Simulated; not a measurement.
Take TiSi$_{2}$ (space group Fddd, No. 70) as the base.

```
TiSi2
1.0
    0.00000     4.09011     4.24993
    2.38008     0.00000     4.24993
    2.38008     4.09011     0.00000
Si Ti
4 2
Direct
  0.66372   0.33628   0.66372
  0.33628   0.66372   0.33628
  0.58628   0.91372   0.58628
  0.91372   0.58628   0.91372
  0.00000   0.00000   0.00000
  0.25000   0.25000   0.25000
```

The values are results of Kohn–Sham DFT with the PBEsol functional, run with PAW and 420 eV plane waves, scalar-relativistic without spin-orbit coupling, not measurements.

One change was made to it. Results:

```csv
quantity,base,after
density,4.18 g/cm³,2.66 g/cm³
shortest interatomic distance,2.517 Å,2.322 Å
band gap,zero,zero
```

Q: Which of these changes matches the shifts?
A. Si → Ru
B. Si → C
C. Ti → Ca

A: C, Ti → Ca. For comparison, the density in the other runs: Si → Ru gives 9.79 g/cm³; Si → C gives 4.71 g/cm³.

Whether these cells are dynamically stable was not tested. As relaxed here, CaSi2, TiRu2 and TiC2 are hypothetical phases, not in the database extracts checked. The final runs are not spin-polarised. TiC2 changed shape or symmetry markedly on relaxing and may have left the parent's structure type.
